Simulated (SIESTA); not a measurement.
Input and output of a self-consistent single point for CuNiO2 (C2/m, 4 atoms in the cell) (SIESTA)

Method of the run: LDA PW92, numerical atomic orbitals DZP, PseudoDojo LDA standard norm-conserving potentials (rewritten from UPF to PSML) (SIESTA).

Input:

```
# files in the folder: Cu.psml Ni.psml O.psml (PseudoDojo LDA standard)
SystemName  CuNiO2
SystemLabel siesta

NumberOfAtoms                4
NumberOfSpecies              3
%block ChemicalSpeciesLabel
  1 29 Cu
  2 28 Ni
  3 8 O
%endblock ChemicalSpeciesLabel
LatticeConstant              3.051934 Ang
%block LatticeVectors
     0.886655150   -0.462431036    0.000000000
     0.886655150    0.462431036    0.000000000
    -0.879713650    0.000000000    1.615125032
%endblock LatticeVectors
AtomicCoordinatesFormat      Ang
%block AtomicCoordinatesAndAtomicSpecies
     0.000000000    0.000000000    0.000000000  1
    -1.342414000    0.000000000    2.464627500  2
     2.368420600    0.000000000    1.324490819  3
     0.358777400   -0.000000000    3.604764182  3
%endblock AtomicCoordinatesAndAtomicSpecies

XC.functional                LDA
XC.authors                   PW92
PAO.BasisSize                DZP
PAO.EnergyShift              0.01 Ry
MeshCutoff                   350 Ry
%block kgrid.MonkhorstPack
    8   0   0  0.0
    0   8   0  0.0
    0   0   4  0.0
%endblock kgrid.MonkhorstPack
OccupationFunction           FD
ElectronicTemperature        136.0 meV
Spin                         polarized
%block DM.InitSpin
  1 +1.00
  2 +2.00
  3 +0.00
  4 +0.00
%endblock DM.InitSpin

MaxSCFIterations             150
SCF.Mixer.Method             Pulay
SCF.Mixer.Weight             0.1
SCF.Mixer.History            6
SCF.DM.Tolerance             1.0E-05
Diag.ParallelOverK           true
WriteForces                  true
Charge.Mulliken              end
```

Log, with long lists cut:

```
reinit: Reading from file input.fdf

reinit: System Name: CuNiO2
reinit: System Label: siesta

NOTE on units for spin output:
{S} is the spin magnetic moment, in units of the Bohr magneton,
assuming a g-factor for the electron spin of exactly 2.
The spin magnetic moment is then numerically equal to the charge inbalance,
in units of electrons, between the spin-up and -down channels.

coor:   Atomic-coordinates input format  =     Cartesian coordinates
coor:                                          (in Angstroms)

siesta: Atomic coordinates (Bohr) and species
siesta:      0.00000   0.00000   0.00000  1        1
siesta:     -2.53679   0.00000   4.65747  2        2
siesta:      4.47567   0.00000   2.50292  3        3
siesta:      0.67799  -0.00000   6.81202  3        4

siesta: System type = bulk

initatomlists: Number of atoms, orbitals, and projectors:      4    64    62

siesta: ******************** Simulation parameters ****************************
redata: Spin configuration                          = collinear
redata: Time-Reversal Symmetry                      = T
redata: Number of Atomic Species                    =        3
redata: Mesh Cutoff                                 =   350.0000 Ry
redata: Net charge of the system                    =     0.0000 |e|
redata: Min. number of SCF Iter                     =        0
redata: Max. number of SCF Iter                     =      150
redata: SCF convergence failure will abort job
redata: SCF mix quantity                            = Hamiltonian
redata: Mix DM or H after convergence               =   F
redata: Recompute H after scf cycle                 =   F
redata: Mix DM in first SCF step                    =   T
redata: No kicks to SCF
redata: DM Mixing Weight for Kicks                  =     0.5000
redata: Require Harris convergence for SCF          =   F
redata: Harris energy tolerance for SCF             =     0.000100 eV
   [... lines left out ...]
diag: Used triangular part                          = Lower
diag: Absolute tolerance                            =  0.100E-15
diag: Orthogonalization factor                      =  0.100E-05
diag: Memory factor                                 =  1.0000

superc: Internal auxiliary supercell:     7 x     7 x     5  =     245
superc: Number of atoms, orbitals, and projectors:    980  15680  15190

                        Single-point calculation

superc: Internal auxiliary supercell:     7 x     7 x     5  =     245
superc: Number of atoms, orbitals, and projectors:    980  15680  15190

outcell: Unit cell vectors (Ang):
        2.706013   -1.411309    0.000000
        2.706013    1.411309    0.000000
       -2.684828    0.000000    4.929255

outcell: Cell vector modules (Ang)   :    3.051934    3.051934    5.613008
outcell: Cell angles (23,13,12) (deg):    115.0942    115.0942     55.0882
outcell: Cell volume (Ang**3)        :     37.6499
new_DM -- step:     1
Initializing Density Matrix...

Attempting to read DM from file... Failed...
DM filled with atomic data (user-defined):

InitMesh: MESH = 30 x 30 x 60 = 54000
InitMesh: Mesh cutoff (required, used) =   350.000   409.489 Ry

stepf: Fermi-Dirac step function
        iscf     Eharris(eV)        E_KS(eV)     FreeEng(eV)     dDmax    Ef(eV) dHmax(eV)
   scf:    1   -10067.285813   -10432.006875   -10432.236128  1.906653  1.805011 91.651565
     spin moment: {S} , |S| = {        0.0        0.0    0.57792 }     0.57792
   scf:    2   -10361.263085   -10550.944962   -10551.150916  0.989787  0.896405 53.737003
     spin moment: {S} , |S| = {        0.0        0.0    3.09893 }     3.09893
   scf:    3   -10629.225611   -10597.422790   -10597.644227  0.607245 -1.259046 26.090443
     spin moment: {S} , |S| = {        0.0        0.0    2.55367 }     2.55367
   scf:    4   -10517.860232   -10587.434550   -10587.599005  0.573225 -2.626262 28.963854
     spin moment: {S} , |S| = {        0.0        0.0    0.88484 }     0.88484
   scf:    5   -10583.994440   -10585.728784   -10585.899116  0.010217 -2.613356 29.990169
     spin moment: {S} , |S| = {        0.0        0.0    0.87113 }     0.87113
   scf:    6   -10616.472511   -10606.235049   -10606.358244  0.213219 -2.790254 11.805717
   [... lines left out ...]
   scf:   27   -10611.215722   -10611.215739   -10611.350091  0.000027 -3.287553  0.000478
     spin moment: {S} , |S| = {        0.0        0.0    1.05610 }     1.05610
   scf:   28   -10611.215698   -10611.215718   -10611.350091  0.000035 -3.287588  0.000269
     spin moment: {S} , |S| = {        0.0        0.0    1.05620 }     1.05620
   scf:   29   -10611.215705   -10611.215712   -10611.350091  0.000021 -3.287580  0.000255
     spin moment: {S} , |S| = {        0.0        0.0    1.05610 }     1.05610
   scf:   30   -10611.215696   -10611.215704   -10611.350091  0.000016 -3.287580  0.000208
     spin moment: {S} , |S| = {        0.0        0.0    1.05607 }     1.05607
   scf:   31   -10611.215696   -10611.215700   -10611.350091  0.000020 -3.287579  0.000132
     spin moment: {S} , |S| = {        0.0        0.0    1.05607 }     1.05607
   scf:   32   -10611.215692   -10611.215696   -10611.350091  0.000008 -3.287604  0.000081
     spin moment: {S} , |S| = {        0.0        0.0    1.05613 }     1.05613
SCF Convergence by DM+H criterion
max |DM_out - DM_in|         :     0.0000075742
max |H_out - H_in|      (eV) :     0.0000809120
SCF cycle converged after 32 iterations

Using DM_out to compute the final energy and forces

siesta: E_KS(eV) =           -10611.2157

siesta: E_KS - E_eggbox =    -10611.2157

siesta: Atomic forces (eV/Ang):
     1   -0.000000   -0.000000    0.000000
     2   -0.000001    0.000000   -0.000000
     3    0.188780   -0.000000    0.931933
     4   -0.188780   -0.000000   -0.931933
   Tot   -0.000001    0.000000   -0.000000
   Max    0.931933
   Res    0.388187    sqrt( Sum f_i^2 / 3N )
   Max    0.931933    constrained

Stress tensor Voigt[x,y,z,yz,xz,xy] (kbar):      175.67      106.82      123.21       -0.00       19.66       -0.00
(Free)E + p*V (eV/cell)   -10614.5280
Target enthalpy (eV/cell)   -10611.3501

siesta: Program's energy decomposition (eV):
siesta: Ebs     =     -1556.649912
siesta: Eions   =     13399.512074
siesta: Ena     =       819.242668
siesta: Ekin    =      5123.720005
siesta: Enl     =     -1795.777364
siesta: Eso     =         0.000000
siesta: Edftu   =         0.000000
siesta: DEna    =        62.379471
siesta: DUscf   =         3.987738
siesta: DUext   =         0.000000
siesta: Ex      =     -1315.432447
siesta: Ec      =      -109.823693
siesta: Exc     =     -1425.256140
siesta: Eharris =    -10611.215692
siesta: Etot    =    -10611.215696
siesta: FreeEng =    -10611.350091

siesta: Atomic forces (eV/Ang):
siesta:      1   -0.000000   -0.000000    0.000000
siesta:      2   -0.000001    0.000000   -0.000000
siesta:      3    0.188780   -0.000000    0.931933
siesta:      4   -0.188780   -0.000000   -0.931933
siesta: ----------------------------------------
siesta:    Tot   -0.000001    0.000000   -0.000000

siesta: Stress tensor (static) (eV/Ang**3):
siesta:     0.109646    0.000000    0.012270
siesta:    -0.000000    0.066672   -0.000000
siesta:     0.012270   -0.000000    0.076900

siesta: Cell volume =         37.649852 Ang**3

siesta: Pressure (static):
siesta:                Solid            Molecule  Units
   [... lines left out ...]
siesta:        -135.23316945       -110.47089901  kBar
   [... lines left out ...]
               3dz2    3dxz    3dx2-y2
   1  9.407   0.997   0.435  -0.159   1.001   1.001   1.003   0.123   0.129
              0.103   0.884   0.817   0.891   0.893   0.871   0.084   0.084

              0.083   0.084   0.085

Species: Ni
Atom  Qatom  Qorb
               3s      4s      4s      3py     3pz     3px     4py     4pz
               4px     3dxy    3dyz    3dz2    3dxz    3dx2-y2 3dxy    3dyz
               3dz2    3dxz    3dx2-y2
   2  8.200   0.997   0.372  -0.126   1.004   1.004   1.003   0.112   0.105
              0.127   0.777   0.636   1.003   0.565   0.823  -0.039  -0.034

             -0.058  -0.027  -0.045

Species: O
Atom  Qatom  Qorb
               2s      2s      2py     2pz     2px     2py     2pz     2px
               3Pdxy   3Pdyz   3Pdz2   3Pdxz   3Pdx2-y2
   3  3.182   0.829   0.034   0.824   0.813   0.776  -0.057  -0.045  -0.022
              0.006   0.006   0.007   0.005   0.006
   4  3.182   0.829   0.034   0.824   0.813   0.776  -0.057  -0.045  -0.022
              0.006   0.006   0.007   0.005   0.006

mulliken: Qtot =       23.972

Mulliken Atomic Populations:
Atom #   charge [q] valence [e]      Sz [e]  Species
     1     0.319243   18.680757   -0.133601  Cu
     2     0.553523   17.446477    1.046418  Ni
     3    -0.436383    6.436383    0.071656  O
     4    -0.436383    6.436383    0.071656  O
 Total    -0.000000                1.056128
```

The run converged in 32 iterations.

The starting cell comes from a database of computed structures (which also holds hypothetical and non-ambient phases and stackings), without a prior relaxation at this level. Its lattice was rescaled by a random factor within 2.5 % of one. With one Ni atom in the cell, the Ni moments can only be parallel to each other. Cu and Ni started with parallel moments, but the small Cu moment ended antiparallel to that of Ni. Values carry the incompleteness of an atom-centred basis. With a pressure of about -14 GPa the cell is away from its equilibrium volume at this level.

Cost on one core of a shared machine: roughly 60 s.
